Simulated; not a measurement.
Surface energy of the (100) surface of rock-salt TaN (a high-symmetry phase, unstable at 0 K and held by its symmetry) in its 1x1 cell (cut with top plane N + Ta, bottom plane N + Ta), outermost plane spacing 2.21 Å in the ideal cut, worked from total energies, which count from the potentials' own zero.

These are RPBE, at the PBE geometry (plane waves to 420 eV, PAW) values and carry that method's errors.

Set-up: 12 atoms, N6Ta6, 11.0 Å thick at the start; mesh 12x12x1; 0.1 eV smearing; dipole correction on; single point; on the structure that PBE left under its start's symmetry; no spin, no spin-orbit, no U.

| quantity | value |
|---|---|
| slab, N6Ta6 | -61990.5975 eV |
| bulk cell, NTa, on the slab's in-plane mesh | -10331.8408 eV |
| area of one face | 9.756 Å² |

What surface energy follows, as the mean over the slab's two faces?

the slab holds N = 6 bulk cells, so E(slab) − N·E(bulk) = 0.448 eV. Divided by 2A = 19.51 Å² this is 22.9 meV/Å², and with 1 eV/Å² = 16.02 J/m², γ = 0.37 J/m². In the relaxed slab N sits further out than Ta in the outermost and the two middle layers, and further in than Ta in the layers between, while the bulk cell is undistorted rock salt. So this value also holds energy that the unstable phase gains by distorting inside the slab, and it belongs to this thickness rather than to an isolated surface of ideal rock salt.
